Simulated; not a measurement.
Terminations of the (100) surface of fcc Cu, measured from the surface 'clean 1x1'. Atoms come from or go to: Au: fcc Au, Cu: fcc Cu, Fe: bcc Fe, ferromagnetic, I: ½ I2(g), Li: bcc Li, Mn: fcc-type Mn, layered antiferromagnet, Os: hcp Os, Pd: fcc Pd, Pt: fcc Pt, Ru: hcp Ru, S: ⅛ S8(g), Zn: hcp Zn. ΔE is the energy of forming the row's surface from that one (negative: more stable at these reservoirs); the vacuum level's shift is aligned on the shared bottom. No zero-point or thermal terms. These are constructed structures in small cells; real faces may alloy, dewet or reconstruct in larger ones, and not all known structures of the face are among them. Slabs of about 9 Å with all that they carry, Fermi-Dirac smearing of 0.1 eV. Bottom of the slabs: a bare face, its two planes held. Relaxed from the named starts with such symmetry as they have, on meshes of like density; energies extrapolated to zero smearing; no spin-orbit coupling, no U. Spin-polarised runs, if any, are marked in brackets, and their order is one that fits the cell; the others ran without spin. A dash marks a value that is undefined for that row (no clear gap, or no work function of a gapped slab) or was not read reliably on its mesh.

The numbers are results of PBE (plane waves to 420 eV, PAW), not measurements.

| surface | atoms added per 1x1 | ΔE per 1x1 (eV) | shift of the vacuum level (eV) | work function (eV) |
|---|---|---|---|---|
| c(2x2) layer of Li, one a cell, on the site that continues the host's stacking | +0.5 Li | -0.26 | -2.05 | 2.52 |
| p(2x2) layer of I, one a cell, on the site that continues the host's stacking | +0.25 I | -0.43 | -0.16 | 4.37 |
| a layer of Pt in place of the third plane | -1 Cu, +1 Pt | [?] | 0.00 | 4.47 |
| a layer of Au in place of the second plane | +1 Au, -1 Cu | 0.37 | 0.23 | 4.76 |
| c(2x2) surface alloy, Zn on one Cu site of the top plane | -0.5 Cu, +0.5 Zn | -0.24 | -0.17 | 4.38 |
| a layer of Ru in place of the second plane | -1 Cu, +1 Ru | [?] | 0.12 | 4.69 |
| a layer of Mn in place of the second plane [spin, 3.4 μB a cell] | -1 Cu, +1 Mn | 0.45 | -0.21 | 4.29 |
| a layer of Pd in place of the second plane | -1 Cu, +1 Pd | -0.05 | 0.16 | 4.69 |
| one row in 2 of the top plane missing | -0.5 Cu | 0.13 | -0.21 | 4.32 |
| c(2x2) layer of S, one a cell, on the site that continues the host's stacking | +0.5 S | [?] | 1.05 | 5.57 |
| a layer of Fe in place of the second plane [spin, 2.8 μB a cell] | -1 Cu, +1 Fe | 0.35 | -0.19 | 4.36 |
| a layer of Os in place of the third plane | -1 Cu, +1 Os | [?] | -0.13 | 4.27 |

Task: Complete the blanks.

Result: 
- a layer of Pt in place of the third plane, ΔE per 1x1 (eV): -0.06
- a layer of Ru in place of the second plane, ΔE per 1x1 (eV): 0.76
- c(2x2) layer of S, one a cell, on the site that continues the host's stacking, ΔE per 1x1 (eV): -0.67
- a layer of Os in place of the third plane, ΔE per 1x1 (eV): 1.06
